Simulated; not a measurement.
# A computed series for ZnGeP2: response to strain

Base system: ZnGeP2 in the chalcopyrite structure (space group I-42d, No. 122).

```
ZnGeP2
1.0
   -2.68698     2.68698     5.31275
    2.68698    -2.68698     5.31275
    2.68698     2.68698    -5.31275
Zn Ge P
2 2 4
Direct
  0.00000   0.00000   0.00000
  0.75000   0.25000   0.50000
  0.50000   0.50000   0.00000
  0.25000   0.75000   0.50000
  0.87500   0.87461   0.49961
  0.12539   0.62500   0.00039
  0.37500   0.37539   0.50039
  0.62461   0.12500   0.99961
```

Cartesian axes are those of the cell as printed.

Strains are applied to the cell and any free atomic positions relax; under biaxial strain the out-of-plane vector relaxes too.

Calculations: LDA, no spin-orbit coupling.

```tsv
biaxial strain, plane normal [001], relaxed out of plane (%)	out-of-plane strain (%)
-3	2.73
-2.25	2.05
-1.5	?
-0.75	0.69
0	0.00
```

**Question.** Fit ε⊥ = −νε + γε² (strains in %) to the rows shown and predict the withheld row.

**Answer.** Least squares on the printed values gives ν = 0.92 (the biaxial Poisson response) and γ = -0.003 (largest residual 0.00 %); this predicts 1.37 %, and the run gives 1.37 %, in agreement.

Whether these cells are dynamically stable was not tested.
